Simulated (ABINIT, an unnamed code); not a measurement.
An unnamed-code input for a self-consistent single point of Ca2In3Cu (Cm, 6 atoms in the cell) (DFT, LDA (PW92), plane waves, PAW files made with PBE):

Unnamed-code input:
```yaml
crystal:
  lattice:
    - [5.633200, -2.385520, 0.000000]
    - [5.633200, 2.385520, 0.000000]
    - [-5.034296, 0.000000, 5.666020]
  atoms:
    - { symbol: Ca, position: [0.541000, 0.541000, 0.290970] }
    - { symbol: Ca, position: [0.455260, 0.455260, 0.704930] }
    - { symbol: In, position: [0.857650, 0.857650, 0.318650] }
    - { symbol: In, position: [0.817520, 0.817520, 0.869220] }
    - { symbol: In, position: [0.159100, 0.159100, 0.096370] }
    - { symbol: Cu, position: [0.169470, 0.169470, 0.719860] }
basis:
  ecutwfc: 420.0
kpoints:
  mp_grid: { grid: [4, 4, 3] }
hamiltonian:
  xc: lda
  pseudopotentials: { paw: { folder: ./paw }, kind: paw }
scf:
  occupations: { method: fermi_dirac, width: 0.05 }
output:
  forces: true
  eigenvalues: true
  stress: true
```

Task: Give the ABINIT input for the same structure, mesh, smearing and functional.

Result: One input that does it (others would too):

```
# Ca2In3Cu, JTH v2.0 LDA PAW
pp_dirpath "./"
pseudos "Ca.LDA_PW-JTH.xml, In.LDA_PW-JTH.xml, Cu.LDA_PW-JTH.xml"
acell 3*1.0 Angstrom
rprim
         5.6332000000   -2.3855200000    0.0000000000
         5.6332000000    2.3855200000   -0.0000000000
        -5.0342960000   -0.0000000000    5.6660200000
natom 6
ntypat 3
znucl 20 49 29
typat 1 1 2 2 2 3
xcart
         4.6302932929   -0.0000000000    1.6486418394
         1.5803149847   -0.0000000000    3.9941474786
         8.0584495396   -0.0000000000    1.8054772730
         4.8345965589   -0.0000000000    4.9250179044
         1.3073291345   -0.0000000000    0.5460343474
        -1.7146715106   -0.0000000000    4.0787411572
      Angstrom
ecut 30 Ha
pawecutdg 60 Ha
pawxcdev 0
ixc 7
occopt 3
tsmear 0.05 eV
nband 49
kptopt 1
ngkpt 4 4 3
nshiftk 1
shiftk 0 0 0
nstep 60
tolvrs 1.0e-10
prtwf 0
prtden 0
enunit 1
```

Basis settings and potentials, where a program has them, do not carry over. This input uses DFT, LDA (PW92), plane waves, PAW (JTH v2.0 LDA PAW). LDA parametrisations can differ slightly between programs.

The starting cell comes from a database of computed structures (which also holds hypothetical and non-ambient phases and stackings), without a prior relaxation at this level.
